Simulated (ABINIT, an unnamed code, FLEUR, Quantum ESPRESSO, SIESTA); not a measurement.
# Code comparison for CaCoF6 (R-3, 8 atoms in the cell)

Self-consistent single point.

```xyz
8
Lattice="2.6213 1.5134 4.7356 -2.6213 1.5134 4.7356 0.0000 -3.0268 4.7356" Properties=species:S:1:pos:R:3 pbc="T T T"
Ca     0.0000     0.0000     7.1033
Co     0.0000     0.0000     0.0000
F     -0.7315     1.7099     8.4041
F      0.7315    -1.7099     5.8025
F     -1.1151    -1.4884     8.4041
F      1.1151     1.4884     5.8025
F      1.8465    -0.2215     8.4041
F     -1.8465     0.2215     5.8025
```
Moments meant for the start (each program seeds them in its own way; μB, in the order of the atoms Ca Co F F F F F F): 0.0 3.0 0.0 0.0 0.0 0.0 0.0 0.0.

All programs got the same cell, k-point mesh and kind of occupations, and the same starting moments (in the unnamed code's words: kpoints.mp_grid.grid = 4 4 4; magnetization.spin_polarized = true; scf.occupations.method = fermi_dirac; scf.occupations.width = 0.0037 Ry); potentials, basis and cutoffs are each program's usual ones.

```tsv
code	model	pressure (GPa)	largest force (eV/Å)	gap on the mesh (eV)	size of the net moment (μB/atom)	k-points	cutoff
Quantum ESPRESSO	PBEsol, SSSP 1.1.2 efficiency (PBE) pseudopotentials	0.90	0.262	0.304	0.62	14	50 Ry
SIESTA	GGA PBEsol, numerical atomic orbitals DZP, PseudoDojo PBEsol standard norm-conserving potentials (rewritten from UPF to PSML)	-2.22	0.178	–	0.54	44	grid 350 Ry
FLEUR	PBEsol, all-electron FLAPW (FLEUR), scalar-relativistic valence	–	0.119	0.187	0.61	14	Kmax 4.7 1/bohr
unnamed code	PBEsol, PAW files made with PBE	-6.93	1.124	–	0.12	14	30.9 Ry
ABINIT	PBEsol, PAW (JTH v2.0 PBE PAW, files made for PBE)	-7.13	1.074	–	0.12	14	30 Ha
```

A dash marks a value that a program does not give, or that is left out as unsure.

No gap is tabulated for SIESTA, the unnamed code and ABINIT: it is not read from that output, or partly filled or unconverged empty levels leave it unsure.

Gaps are read on the mesh.

The spread over the programs that give each value: pressure within 8.03 GPa; largest force within 1.005 eV/Å; size of the net moment within 0.50 μB/atom.

The starting cell comes from a database of computed structures (which also holds hypothetical and non-ambient phases and stackings), without a prior relaxation at this level.

### Question
Why do the programs differ, and what cannot be compared?

### Answer
Mainly because they ended in different spin states: Quantum ESPRESSO, SIESTA and FLEUR in a high-spin state (0.54 to 0.62 μB/atom), the unnamed code and ABINIT in a low-spin one (0.12 μB/atom). Which state is the lower was not tested here. With a pressure of about -7 GPa and forces above 1 eV/Å, the cell is away from the equilibrium structure of the low-spin state. Pressures, forces and gaps can't be compared between these two groups as a test of the programs. Within a group, differences can come from the potentials and from what each basis and cutoff leave unconverged. The valence holds different numbers of electrons (Quantum ESPRESSO 69, SIESTA 69, FLEUR 67, the unnamed code 69, ABINIT 69). The zero of total energies and Fermi levels follows the potentials and each program's conventions, so they are not compared here. SIESTA uses small atom-centred bases, whose incompleteness enters pressures, forces and empty levels differently from a plane-wave cutoff. FLEUR treats all electrons, but the usual bases taken here (sphere radii, linearisation, local orbitals, empty states) were not tested for convergence, so the values are no reference for the others. The unnamed code's pressure is given at a fixed set of plane waves, as the other plane-wave codes print theirs; with its correction for the finite basis it is -6.52 GPa (the shift of 0.41 GPa shows how far the cutoff is from converged). The unnamed code's smearing width was typed in Ry to four decimals, so it matches the others to a few per cent. Site moments depend on each program's spheres or projections; the total moment of the cell does not. The programs reduce the same mesh by symmetry to different extents, which changes the work and not the result. The median of the plane-wave programs is set by the low-spin runs, so the distances from it below mostly show the spin state, not a fault of a program. In the pressure, Quantum ESPRESSO (by 7.83) and SIESTA (by 4.71) lie more than 1 GPa from the median of the plane-wave programs. In the force vectors, Quantum ESPRESSO (by 1.322), SIESTA (by 1.000) and FLEUR (by 1.065) lie more than 0.08 eV/Å from the median of the plane-wave programs.

Left out of this page: GPAW and CP2K (failed or unconverged).

Keys are those of the unnamed code.
